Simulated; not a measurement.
Functionals compared on H on the unreconstructed (001) (indexed on the two-atom tetragonal cell) surface of TiAl (top plane Ti), one in a 2x2 cell, started at the site 'hollow Ti-Ti-Ti-Ti over Al at depth 1.9 Å', in the program (plane waves, PAW). The structure was relaxed with PBE; the other rows are single points on it, each with its references at the same level. Adsorption energies are per H atom, against the clean slab and half an H2 molecule. Cutoff 420 eV (500 eV for r2SCAN).

Slab: 21 atoms, 7.9 Å thick at the start under the adsorbate (thin: gaps and levels are the slab's own); k 5x5x1, smearing 0.1 eV, dipole-corrected; 8 atoms held, the rest relaxed; held to the start's symmetry, so lower structures may exist; no spin, no spin-orbit, no U, no dispersion correction.

```
functional  adsorption energy (eV)  work function of the top face (eV)  change of the work function (eV)  rough cost of the single point
----------  ----------------------  ----------------------------------  --------------------------------  ------------------------------
PBE                          -1.06                                4.30                             -0.09                               –
RPBE                         -0.95                                4.16                             -0.10    very roughly 60 core-seconds
r2SCAN                       -1.19                                4.33                             -0.13   very roughly 2.4 core-minutes
```

The program is an electronic-structure code.
